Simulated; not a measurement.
InP (F-43m), PBEsol with spin-orbit coupling, rigid bands: Condition of this run: hydrostatic pressure 2 GPa (the target of the relaxation). band gap 0.69 eV, N_c = 4.03e17 cm⁻³ and N_v = 2.17e19 cm⁻³ at 300 K, conductivity masses of 0.0671 mₑ (electrons) and 0.539 mₑ (holes). Take k_BT = 0.02585 eV.

What built-in voltage has an abrupt junction with N_A = 1e16 and N_D = 1e17 cm⁻³, all dopants ionised?

V_bi = E_g/e − (k_BT/e) ln(N_c N_v/(N_A N_D)) = 0.69 − 0.02585 × 9.08 = 0.46 V. It follows the computed gap one for one.

Find the intrinsic carrier density and the intrinsic Fermi level.

n_i = √(N_c N_v) exp(−E_g/2k_BT) = 2.96e18 × exp(−13.35) = 4.7e12 cm⁻³. The level lies (k_BT/2) ln(N_v/N_c) = 52 meV from mid-gap (positive towards the conduction band). Each 0.1 eV added to the gap lowers n_i by a factor of 6.9.

What thermal injection velocity √(2k_BT/πm) limits a ballistic channel?

2.08e7 cm/s for electrons and 7.33e6 cm/s for holes, a ratio of √(m_h/m_e) = 2.83, for dilute carriers.

Rigid, parabolic bands with the computed gap; masses take one relaxation time for all states.
